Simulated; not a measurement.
# Ir: biaxial strain −3.00 %, plane normal [001], relaxed out of plane

Consider Ir in the fcc (Cu type) structure (space group Fm-3m, No. 225; a = 3.8716 Å; relaxed with 0.1 eV smearing). Axes: x, y, z lie along the cube axes.

Perturbation: biaxial strain −3.00 %, plane normal [001], relaxed out of plane (Cartesian); in-plane vectors clamped, the third vector and the atoms free.

Level of theory: PBE/PAW, scalar-relativistic without spin-orbit coupling. Γ-centred 29×29×29 mesh, Fermi–Dirac width 0.1 eV.

The volume per atom drops by 0.52 Å³ to 13.99 Å³ and the space group becomes I4/mmm (No. 139) (base: Fm-3m (No. 225)). The energy grows by 57 meV/atom and the pressure (mean of the normal stresses, compression positive) goes from zero to 14.7 GPa. The band gap stays zero and the out-of-plane strain is +2.46 %. The ratio −ε⊥/ε∥ is 0.82.

Final structure (turned so that z lies along the plane normal):

```xyz
1
Lattice="2.6555 0.0000 0.0000 0.0000 2.6555 0.0000 1.3277 -1.3277 1.9833" Properties=species:S:1:pos:R:3 pbc="T T T"
Ir     0.0000     0.0000     0.0000
```

Stability against distortions was not tested. All final runs are without spin polarisation.
